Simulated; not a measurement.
(Ti,Al)C: AlTi$_{3}$C$_{4}$

A 32-atom cell of (Ti,Al)C started in the rock salt structure, site fractions Ti 0.750, Al 0.250, short-range order -0.06 among the nearest mixed sites of the first mixed sublattice (0 is random, a negative value favours unlike neighbours), space group P1 at the end.

Computed with PBE (plane waves to 420 eV, PAW). Spin–orbit coupling is left out; the runs are not spin-polarised. Its k-point mesh 5×5×5, Fermi–Dirac width 0.05 eV.

- volume per atom = 10.11 Å³
- C–Ti bonds (within 1.22 times the sum of covalent radii) = 2.159 Å on average, from 2.134 to 2.193 (72)
- Al–C bonds (within 1.22 times the sum of covalent radii) = 2.174 Å on average, from 2.158 to 2.191 (24)
- structure type after relaxation = still rock salt, slightly distorted: each Ti and Al keeps six C neighbours

```
CELL_PARAMETERS angstrom
      4.32135    -4.32891    -4.32194
      4.32221     4.32870     4.32301
      4.32242    -4.33126     4.32536
ATOMIC_POSITIONS crystal
  Ti 0.75349 0.00158 0.74878
  Ti 0.75303 0.25012 0.99848
  Ti 0.49914 0.99799 0.50117
  Ti 0.74905 0.50214 0.25186
  Ti 0.49636 0.25158 0.74869
  Al 0.74965 0.74947 0.50048
  Ti 0.24701 0.99955 0.25070
  Ti 0.49888 0.49982 0.99914
  Al 0.25056 0.25063 0.49966
  Ti 0.50071 0.74834 0.25313
  Al 0.25024 0.49878 0.74960
  Al 0.00068 0.00125 0.99898
  Ti 0.99937 0.24745 0.24972
  Ti 0.24960 0.74982 0.99910
  Ti 0.00051 0.49878 0.50157
  Ti 0.00071 0.75247 0.74915
  C  0.75047 0.49776 0.75188
  C  0.74757 0.74838 0.99959
  C  0.50080 0.50047 0.49890
  C  0.74832 0.00159 0.24985
  C  0.50132 0.75153 0.75118
  C  0.74967 0.25015 0.49993
  C  0.24996 0.50193 0.24802
  C  0.50002 0.00012 0.00005
  C  0.24905 0.75163 0.49795
  C  0.50267 0.25016 0.24815
  C  0.25143 0.99766 0.75009
  C  0.99765 0.50026 0.00231
  C  0.00224 0.74857 0.24998
  C  0.25130 0.25020 0.00202
  C  0.99939 0.00011 0.50055
  C  0.99914 0.24971 0.74934
```
